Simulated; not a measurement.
Start of a relaxation of (GaAs)4/(InP)4 wurtzite (10-10) superlattice on InP (GaAs and InP held in this type, which need not be the stable form):

```yaml
crystal:
  lattice:
    - [4.20770, 0.00000, 0.00000]
    - [0.00000, 6.90156, 0.00000]
    - [0.00000, 0.00000, 28.27010]
  atoms:
    - { symbol: Ga, position: [0.00000, 0.00000, 0.00000] }
    - { symbol: As, position: [0.00000, 0.37600, 0.00000] }
    - { symbol: Ga, position: [0.50000, 0.50000, 0.04038] }
    - { symbol: As, position: [0.50000, 0.87600, 0.04038] }
    - { symbol: Ga, position: [0.50000, 0.00000, 0.12114] }
    - { symbol: As, position: [0.50000, 0.37600, 0.12114] }
    - { symbol: Ga, position: [0.00000, 0.50000, 0.16153] }
    - { symbol: As, position: [0.00000, 0.87600, 0.16153] }
    - { symbol: Ga, position: [0.00000, 0.00000, 0.24229] }
    - { symbol: As, position: [0.00000, 0.37600, 0.24229] }
    - { symbol: Ga, position: [0.50000, 0.50000, 0.28267] }
    - { symbol: As, position: [0.50000, 0.87600, 0.28267] }
    - { symbol: Ga, position: [0.50000, 0.00000, 0.36343] }
    - { symbol: As, position: [0.50000, 0.37600, 0.36343] }
    - { symbol: Ga, position: [0.00000, 0.50000, 0.40381] }
    - { symbol: As, position: [0.00000, 0.87600, 0.40381] }
    - { symbol: In, position: [0.00000, 0.00000, 0.48715] }
    - { symbol: P, position: [0.00000, 0.37600, 0.48715] }
    - { symbol: In, position: [0.50000, 0.50000, 0.53010] }
    - { symbol: P, position: [0.50000, 0.87600, 0.53010] }
    - { symbol: In, position: [0.50000, 0.00000, 0.61600] }
    - { symbol: P, position: [0.50000, 0.37600, 0.61600] }
    - { symbol: In, position: [0.00000, 0.50000, 0.65895] }
    - { symbol: P, position: [0.00000, 0.87600, 0.65895] }
    - { symbol: In, position: [0.00000, 0.00000, 0.74486] }
    - { symbol: P, position: [0.00000, 0.37600, 0.74486] }
    - { symbol: In, position: [0.50000, 0.50000, 0.78781] }
    - { symbol: P, position: [0.50000, 0.87600, 0.78781] }
    - { symbol: In, position: [0.50000, 0.00000, 0.87371] }
    - { symbol: P, position: [0.50000, 0.37600, 0.87371] }
    - { symbol: In, position: [0.00000, 0.50000, 0.91667] }
    - { symbol: P, position: [0.00000, 0.87600, 0.91667] }
```

Level of theory: PBE (plane waves to 420 eV, PAW). Spin–orbit coupling is left out. Its k-point mesh 7×5×1, Fermi–Dirac width 0.01 eV.

Held fixed: cell quantities a, b, angles; free forces relaxed under 0.02 eV/Å.

Task: What does it relax into, and how much energy is released?

Result: The energy falls by 0.368 eV, and the end has space group Pmc2_1, which the start had and the run cannot lower.

```yaml
crystal:
  lattice:
    - [4.20770, 0.00000, 0.00000]
    - [0.00000, 6.90156, 0.00000]
    - [0.00000, 0.00000, 28.33554]
  atoms:
    - { symbol: Ga, position: [0.00000, 0.99310, 0.99812] }
    - { symbol: As, position: [0.00000, 0.36224, 0.00258] }
    - { symbol: Ga, position: [0.50000, 0.49084, 0.04121] }
    - { symbol: As, position: [0.50000, 0.86277, 0.03718] }
    - { symbol: Ga, position: [0.50000, 0.99073, 0.11975] }
    - { symbol: As, position: [0.50000, 0.36297, 0.12333] }
    - { symbol: Ga, position: [0.00000, 0.49091, 0.16240] }
    - { symbol: As, position: [0.00000, 0.86302, 0.15908] }
    - { symbol: Ga, position: [0.00000, 0.99091, 0.24141] }
    - { symbol: As, position: [0.00000, 0.36302, 0.24473] }
    - { symbol: Ga, position: [0.50000, 0.49073, 0.28407] }
    - { symbol: As, position: [0.50000, 0.86297, 0.28048] }
    - { symbol: Ga, position: [0.50000, 0.99084, 0.36260] }
    - { symbol: As, position: [0.50000, 0.36277, 0.36663] }
    - { symbol: Ga, position: [0.00000, 0.49310, 0.40569] }
    - { symbol: As, position: [0.00000, 0.86224, 0.40124] }
    - { symbol: In, position: [0.00000, 0.00971, 0.48839] }
    - { symbol: P, position: [0.00000, 0.38637, 0.48603] }
    - { symbol: In, position: [0.50000, 0.51168, 0.52930] }
    - { symbol: P, position: [0.50000, 0.88658, 0.53148] }
    - { symbol: In, position: [0.50000, 0.01189, 0.61701] }
    - { symbol: P, position: [0.50000, 0.38677, 0.61523] }
    - { symbol: In, position: [0.00000, 0.51176, 0.65827] }
    - { symbol: P, position: [0.00000, 0.88665, 0.65982] }
    - { symbol: In, position: [0.00000, 0.01176, 0.74554] }
    - { symbol: P, position: [0.00000, 0.38665, 0.74399] }
    - { symbol: In, position: [0.50000, 0.51189, 0.78680] }
    - { symbol: P, position: [0.50000, 0.88677, 0.78858] }
    - { symbol: In, position: [0.50000, 0.01168, 0.87451] }
    - { symbol: P, position: [0.50000, 0.38658, 0.87234] }
    - { symbol: In, position: [0.00000, 0.50971, 0.91542] }
    - { symbol: P, position: [0.00000, 0.88637, 0.91778] }
```
